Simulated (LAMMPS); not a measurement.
One boundary with several potentials: a symmetric tilt boundary about [111] in Al (fcc), boundary plane (52-7) of one grain on (25-7) of the other, Σ13.

Interatomic potentials used:
- EAM-type AlCu.eam.alloy: classical force field (static), pair style eam/alloy, file AlCu.eam.alloy (LAMMPS); Cai and Ye, Phys Rev B, 54, 8398-8410 (1996)
- EAM-type AlFe_mm.eam.fs: classical force field (static), pair style eam/fs, file AlFe_mm.eam.fs (LAMMPS); Mendelev, Srolovitz, Ackland and Han, J Mater Res 20, 208-218 (2005)
- EAM-type Al_jnp.eam: classical force field (static), pair style eam, file Al_jnp.eam (LAMMPS); Jacobsen, Norskov and Puska, Phys Rev B, 35, 7423 (1987)
- EAM-type Al_mm.eam.fs: classical force field (static), pair style eam/fs, file Al_mm.eam.fs (LAMMPS)
- EAM-type NiAlH_jea.eam.alloy: classical force field (static), pair style eam/alloy, file NiAlH_jea.eam.alloy (LAMMPS); Moody and Baskes, Modell Sim Mater Sci Eng, 3, 289-307 (1995)

```tsv
potential	energy	excess volume	lattice constant
EAM-type AlCu.eam.alloy	0.418 J/m²	0.23 Å	4.050 Å
EAM-type AlFe_mm.eam.fs	0.527 J/m²	0.42 Å	4.033 Å
EAM-type Al_jnp.eam	0.576 J/m²	0.15 Å	3.988 Å
EAM-type Al_mm.eam.fs	0.536 J/m²	0.41 Å	4.045 Å
EAM-type NiAlH_jea.eam.alloy	0.239 J/m²	0.54 Å	4.050 Å
```

Caution: the potential EAM-type AlFe_mm.eam.fs is made for dilute Fe in Al.

Caution: the potential EAM-type NiAlH_jea.eam.alloy is made for Ni, Ni3Al and hydrogen in them.
